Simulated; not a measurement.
**ZrB2: energy against strain**

ZrB2 (AlB2 type, P6/mmm, 10.284 Å³/atom and stress up to 0.01 GPa in the relaxed cell, c along z) under a strain ε along a direction in the basal plane (axis x), the other axes held. PBE in a plane-wave DFT program (PAW, default set), 420 eV, 21×21×16 Γ-centred mesh, Fermi-Dirac smearing 0.10 eV; ions are relaxed, or left where forces stay under 0.02 eV/Å, within the symmetry of each cell.

Here s stands for strain and y for E less E0.

```csv
strain (%),E less E0 (meV/atom)
-1.50,4.17
-1.00,1.83
-0.50,0.45
0.00,0.00
0.50,0.46
1.00,1.79
1.50,3.98
3.00,?
```

The 7 complete rows are fitted with a parabola, y against s. Least squares gives y = 0.001 - 0.0457·s + 1.8105·s². Residuals (row less fit): 0.027, -0.027, -0.026, -0.001, 0.029, 0.024, -0.026; standard error 0.033 (degrees of freedom: 4). Twice the quadratic coefficient over the volume, 2 × 1.8105 meV × 10⁴ × 0.1602 / 10.284 Å³, is the elastic constant C11 = about 560 GPa.

**Question.** Estimate the missing y (s = 3.00); what did the run itself give?

**Answer.** y = 0.001 - 0.0457 × 3.0 + 1.8105 × 3.0² = 16.158 meV/atom. The calculation gives 15.34 meV/atom, 0.818 meV/atom below the prediction (5.3 % of the range of y in the table). The row lies outside the fitted rows, so this is an extrapolation. From the scatter of the fitted rows alone, a prediction at this place has a standard error of 0.125 meV/atom, so the miss is 6.5 times that.

A polynomial of degree 3 through the 12 other runs of the series gives 15.33 there, so most of the miss is curvature that the fit leaves out. In a metal these values are sensitive to mesh and smearing; energies are taken to zero smearing, stresses follow the free energy. The runs aren't spin-polarised. Rows are the converged runs of the series near zero and its far end; series whose fitted rows scatter by over a few per cent of the range, as at a crossing or softening among them, aren't shown in this form, nor equations of state whose B0' disagrees with the runs' pressures. Most that stay on the fit to the last digits aren't either.
